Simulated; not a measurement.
Effective masses and thermopower of SiC under load (space group Imm2)

Data:

```
CELL_PARAMETERS angstrom
      0.00210     2.18070     2.17678
      2.18070     0.00210     2.17678
      2.18279     2.18279     0.00000
ATOMIC_POSITIONS crystal
  Si 0.24991 0.24991 0.25009
  C  0.00009 0.00009 0.99991
```

Computed with r2SCAN with spin-orbit coupling, rigid bands (plane waves, PAW). Condition of this run: uniaxial stress along [110] of -1 GPa (compression positive) (the target of the relaxation). Geometry: cell and atoms relaxed with r2SCAN, then loaded as said.

| Item | Value |
|---|---|
| band gap | 1.69 eV |
| electron conductivity mass (300 K, dilute) | 0.28 (x), 0.28 (y), 0.34 (z) mₑ |
| hole conductivity mass (300 K, dilute), from the diagonal of the conductivity tensor | 0.68 mₑ (x, y and z alike; heavier along the [110] load and lighter along [1-10]) |
| effective density of states N_c (300 K) | 9.5e18 cm⁻³ |
| effective density of states N_v (300 K) | 1.0e20 cm⁻³ |
| density-of-states mass, electrons | 0.52 mₑ |
| density-of-states mass, holes | 2.6 mₑ |
| Seebeck coefficient, n-type 1e19 cm⁻³, 300 K | -247 μV/K |
| best n-type power factor at 300 K for τ = 10 fs (best axis; densities from 1e16 to 1e21 cm⁻³ tried, whether or not they can be reached) | 7.5 μW/(cm·K²) at 3e19 cm⁻³ |
| Seebeck coefficient, p-type 1e19 cm⁻³, 300 K | 436 μV/K |
| best p-type power factor at 300 K for τ = 10 fs (best of x, y and z; densities from 1e16 to 1e21 cm⁻³ tried, whether or not they can be reached) | 30 μW/(cm·K²) at 3e20 cm⁻³ |

Rigid bands; masses and Seebeck coefficients take one relaxation time τ for all states and one kind of carrier; polarons and phonon drag are left out.
